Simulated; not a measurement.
We consider TmC2 (I4/mmm, No. 139; structure not from a measured cell), described by PBEsol (plane waves, PAW).

Numerical settings: plane-wave cutoff 500 eV, 16×16×16 k mesh, Fermi–Dirac smearing 0.05 eV, spin-polarised start, scalar-relativistic PAW data made under PBE.

Cell (relaxed at this level):

```yaml
crystal:
  lattice:
    - [-1.80670, 1.80670, 3.05654]
    - [1.80670, -1.80670, 3.05654]
    - [1.80670, 1.80670, -3.05654]
  atoms:
    - { symbol: Tm, position: [0.00000, 0.00000, 0.00000] }
    - { symbol: C, position: [0.60520, 0.60520, 0.00000] }
    - { symbol: C, position: [0.39480, 0.39480, 0.00000] }
```

Problem. Predict the magnetic moment (largest site, within a sphere).

Solution. 
- magnetic moment (largest site, within a sphere): 1.41 μB

The run finds no gap.

Note: the magnetic order was assumed, not searched for or taken from measurement; the relaxation could not lower the start's symmetry, so the cell can be a saddle point above a distorted one; the 4f shell is treated without U or exact exchange, so its levels and filling can be wrong.

Moments are spin moments.

Spin–orbit coupling is not included.

Static lattice: no zero-point or thermal effects.
